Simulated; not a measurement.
Reference: AlN (F-43m), PBEsol, rigid bands (plane waves, PAW, scalar-relativistic); axes and stresses refer to this cell.

```xyz
2
Lattice="0.0000 2.1888 2.1888 2.1888 0.0000 2.1888 2.1888 2.1888 0.0000" Properties=species:S:1:pos:R:3 pbc="T T T"
Al     0.0000     0.0000     0.0000
N      3.2833     3.2833     3.2833
```

- band gap: 3.19 eV
- Seebeck coefficient, n-type 1e19 cm⁻³: -268 μV/K
- electron conductivity mass: 0.37 mₑ

### Question
Change: functional PBE, cell relaxed with it. What happens to band gap, Seebeck coefficient, n-type 1e19 cm⁻³, electron conductivity mass?

### Answer
band gap rises to 3.31 eV; Seebeck coefficient, n-type 1e19 cm⁻³ moves little, to -270 μV/K; electron conductivity mass moves little, to 0.38 mₑ.

Masses are for dilute carriers at 300 K, harmonic means over directions unless an axis is named. Seebeck coefficients are for the stated density at 300 K, with one relaxation time for all states and whether or not that doping can be reached. Spin-orbit coupling is left out unless a row names it. 

AlN (F-43m) is not the form stable at room temperature and pressure; it is a metastable, high-pressure, high- or low-temperature or hypothetical form.
